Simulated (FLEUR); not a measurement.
**Several settings converged on the (001) slab of Ru (cut from a parent of space group no. 194; 4 atoms in the cell)**

```
CELL_PARAMETERS angstrom
      2.70187     0.00000     0.00000
     -1.35093     2.33989     0.00000
      0.00000     0.00000    20.40070
ATOMIC_POSITIONS crystal
  Ru 0.66667 0.33333 0.34313
  Ru 0.33333 0.66667 0.44771
  Ru 0.66667 0.33333 0.55229
  Ru 0.33333 0.66667 0.65687
```

Base method: FLEUR with PBE, all-electron FLAPW (FLEUR, film geometry), scalar-relativistic valence.

Base settings: Kmax = 3.5 1/bohr; GmaxXC = 12.2 1/bohr; xcFunctional = pbe; jspins = 1; l_soc = F; mode = hist; fermiSmearingEnergy = 0.00367493 Htr; mesh (inpgen div1-3) = 6 6 1; inpgen gamma flag = true; Gmax = 12.2 1/bohr.

Core times come from one kind of shared machine, to one figure; runs under 30 s give none.

**The k-point mesh**

Moved along: kpt_gamma.

Only quantities that move along the ladder and can be compared are tabulated.

```tsv
kpt_div	free energy less the last step's (meV/atom)	largest difference of a force vector from the last step's (eV/Å)	core time / last (rough)
3 3 1	651.95	0.845	0.3
5 5 1	-64.05	0.170	0.4
6 6 1	16.99	0.180	0.3
9 9 1	0.27	0.144	0.5
22 22 1	0.00	0.000	1
```

Coarsest kpt_div that holds the free energy within 1 meV/atom of the last step, with all finer ones: 9 9 1; the step before is off by 17 meV/atom.

Coarsest kpt_div that holds the forces within 0.02 eV/Å: not settled: the last two steps still differ by 0.14 eV/Å, over half the tolerance, so the ladder does not show it.

**The setting dVac**

Moved along: dTilda.

The mesh stays at the base's, so the ladder's end is converged at best in this setting alone.

Only quantities that move along the ladder and can be compared are tabulated.

```tsv
dVac	free energy less the last step's (meV/atom)	largest difference of a force vector from the last step's (eV/Å)	core time / last (rough)
17.54 bohr	-14.27	0.033	1
18.54 bohr	-7.41	0.007	0.9
19.04 bohr	-4.79	0.021	0.8
20.04 bohr	-9.45	0.007	0.6
23.04 bohr	0.00	0.000	1
```

Coarsest dVac that holds the free energy within 2 meV/atom: not settled: the last two steps still differ by 9.4 meV/atom, over half the tolerance, so the ladder does not show it.

Coarsest dVac that holds the forces within 0.01 eV/Å: not settled: the last two steps still differ by 0.007 eV/Å, over half the tolerance, so the ladder does not show it.

On the base run: the starting cell has typed, rounded lattice constants, without a prior relaxation at this level. The slab is cut from that crystal, and its faces are unrelaxed. Its lattice was rescaled by up to half a per cent. Spin polarisation is off. Values depend on the basis (sphere radii, cutoffs, local orbitals), which need not be converged.
